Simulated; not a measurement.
Band offset of SrTe/NaI (001) on NaI by the potential line-up, from a (001) superlattice of 6 layers of SrTe and 6 of NaI (both in the rock salt type), in-plane lattice that of NaI; the cell holds Sr6Te6Na6I6. Offsets are the edge of NaI less that of SrTe.

Methods: PBE (plane waves to 420 eV, PAW); HSE06 (plane waves to 420 eV, PAW). Geometries and values that name no level are of the first. No spin–orbit coupling; with elements this heavy it can move edges by tenths of an eV. Its k-point mesh 5×5×1, Fermi–Dirac width 0.01 eV. HSE06 ran on meshes of its own (4×4×3); its edges and gaps are taken over the mesh and over extra points off it, mostly where PBE has its edges.

| quantity (eV) | SrTe | NaI |
|---|---|---|
| valence edge over the bulk's mean potential (HSE06) | 1.870 | -2.042 |
| conduction edge over the same (HSE06) | 4.230 | 2.557 |

In the superlattice the mean electrostatic potential energy in NaI lies +2.324 eV against that in SrTe (PBE).

Task: Work out the offsets and the type of alignment.

Result: Valence: -2.042 − (1.870) + (+2.324) = -1.59 eV. Conduction: 2.557 − (4.230) + (+2.324) = +0.65 eV. The junction is type I (straddling).
